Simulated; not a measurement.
Start from PbSe in the rock salt structure (space group Fm-3m, No. 225; a = 6.2178 Å). Axes: x, y, z lie along the cube axes.

Computed with PBE, without spin-orbit coupling.

Base values:

| Item | Result |
|---|---|
| Band gap | 0.43 eV |

Modification: tensor shear ε_xy = +2.00 % (engineering shear γ = 0.0400); the atoms relax in the strained cell.

Predict the new band gap.

The band gap shrinks by 0.18 eV, from 0.43 eV to 0.25 eV.

How does this affect the energy relative to the base?

The energy goes up by 2.6 meV/atom.

What does the calculation give for the stress after the change?

The stress (xx, yy, zz, yz, xz, xy; compression positive) comes out as (0.00, 0.00, -0.03, 0.00, 0.00, -0.69) GPa.

With Pb present, leaving out spin-orbit coupling can change the band edges. Whether these cells are dynamically stable was not tested. The zero or small gap of PbSe under tensor shear ε_xy = +2.00 % can change with the level of theory.
